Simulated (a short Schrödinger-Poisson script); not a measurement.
System: MOS inversion layer, ZrO2 on p-type Si(100), at 300 K.

From the gate side: 5.4 nm ZrO2; 1500 nm Si, acceptors 7.8e16 cm⁻³.

The device is made up for the run: typed textbook-type constants, with dimensions and the other settings drawn at random. ZrO2: permittivity 25, conduction-band edge (eV) 1.45, gap (eV) 5.7, electron mass (mₑ) 0.3. Si: permittivity 11.7, conduction-band edge (eV) 0, gap (eV) 1.124, Nv at 300 K (cm⁻³) 3.1e19.

Channel valleys (confinement mass, in-plane density-of-states mass, number): Δ2 0.916, 0.19, 2; Δ4 0.19, 0.417, 4. At the gate the conduction-band edge of layer 1 lies 1.85 eV − eVg above the Fermi level of the channel; the field vanishes at the back. Gaps are held at their typed values at every temperature. Mesh 0.03 nm at interfaces.

Solved with a short Schrödinger-Poisson script written for these runs: 1D Poisson equation in equilibrium, electrons quantum, Hartree (BenDaniel-Duke, 12 states a valley, the channel's in-plane mass for all, wave functions ending at the dielectric), parabolic valleys, classical holes, full ionisation, no traps, pinning or gate leakage.

| Vg (V) | electrons (cm⁻²) | C (μF/cm²) | Δ2 E0 (meV from the Fermi level) | Δ4 E0 (meV from the Fermi level) |
|---|---|---|---|---|
| 0.25 | 1.66e9 | 0.0996 | 229.9 | 261.0 |
| 0.3 | 1.01e10 | 0.143 | 182.6 | 214.3 |
| 0.35 | 5.57e10 | 0.359 | 137.5 | 170.4 |
| 0.4 | 2.23e11 | 0.872 | 100.0 | 135.1 |
| 0.45 | 5.67e11 | 1.39 | 73.3 | 111.9 |
| 0.5 | 1.05e12 | 1.74 | 54.3 | 97.1 |
| 0.55 | 1.63e12 | 1.98 | 39.9 | 87.2 |
| 0.6 | 2.27e12 | 2.15 | 28.3 | 80.0 |
| 0.65 | 2.96e12 | 2.28 | 18.5 | 74.5 |
| 0.7 | 3.69e12 | 2.38 | 9.9 | 70.1 |
| 0.75 | 4.45e12 | 2.46 | 2.2 | 66.4 |
| 0.8 | 5.23e12 | 2.53 | -4.7 | 63.3 |
| 0.85 | 6.02e12 | 2.58 | -11.2 | 60.5 |
| 0.9 | 6.84e12 | 2.63 | -17.3 | 58.1 |
| 0.95 | 7.67e12 | 2.67 | -23.1 | 55.8 |
| 1 | 8.50e12 | 2.71 | -28.7 | 53.8 |
| 1.05 | 9.35e12 | 2.74 | -34.0 | 51.8 |
| 1.1 | 1.02e13 | 2.76 | -39.2 | 50.0 |
| 1.15 | 1.11e13 | 2.79 | -44.3 | 48.3 |

Gate voltages with under 1e9 electrons/cm² are left out.

Question: At Vg = 1.15 V the lowest Δ2 subband lies at -44.3 meV from the Fermi level. How many electrons does it hold, and what share of all?

Answer: The two-dimensional density of states is g m/(πħ²) = 1.59e11 cm⁻² meV⁻¹ (both spins), kT = 25.9 meV, so n = D kT ln(1 + exp(−E/kT)) = 7.71e12 cm⁻², 0.70 of the 1.11e13 cm⁻² in all.

Question: Compare the slope of the sheet density between 1.05 and 1.15 V with the geometric capacitance of the layers between gate and channel.

Answer: q Δn/ΔV = 2.80 μF/cm²; ε0/Σ(t/ε) = 4.10 μF/cm². The ratio is 0.68: the channel acts as a further capacitance in series.
